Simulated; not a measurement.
Na2CO3: pressure series

Base system: Na$_{2}$CO$_{3}$ (space group P6_3/mmc, No. 194; a cell from a computed database, its experimental status unchecked).

```xyz
12
Lattice="5.2755 0.0000 0.0000 -2.6378 4.5687 0.0000 0.0000 0.0000 6.3551" Properties=species:S:1:pos:R:3 pbc="T T T"
Na     0.0000     3.0458     1.5888
Na     2.6378     1.5229     4.7663
Na     0.0000     0.0000     3.1775
Na     0.0000     0.0000     0.0000
C      2.6378     1.5229     1.5888
C      0.0000     3.0458     4.7663
O      2.6378     2.8193     1.5888
O      0.0000     1.7494     4.7663
O     -1.1227     3.6940     4.7663
O      3.7605     0.8747     1.5888
O      1.5150     0.8747     1.5888
O      1.1227     3.6940     4.7663
```

Cell and atoms are relaxed at each pressure.

All numbers come from Kohn–Sham DFT with the PBE functional, run with PAW and 420 eV plane waves, no spin-orbit coupling.

| pressure (GPa) | band gap (eV) |
|---|---|
| -2 | 2.97 |
| -1 | 3.08 |
| 0 | 3.18 |
| 3 | ? |
| 7 | 3.69 |
| 15 | 4.10 |

**Question.** Fit E_g = E₀ + αP + βP² to the rows shown and predict the withheld row.

**Answer.** Least squares on the printed values gives E₀ = 3.17 eV, α = 87.9 meV/GPa, β = -1.7 meV/GPa² (largest residual 0.01 eV); this predicts 3.41 eV, and the run gives 3.43 eV, 0.02 higher.

Load acts through the strain it causes; cell and atoms are relaxed under it. Whether these cells are dynamically stable was not tested. Competing high-pressure phases were not computed.
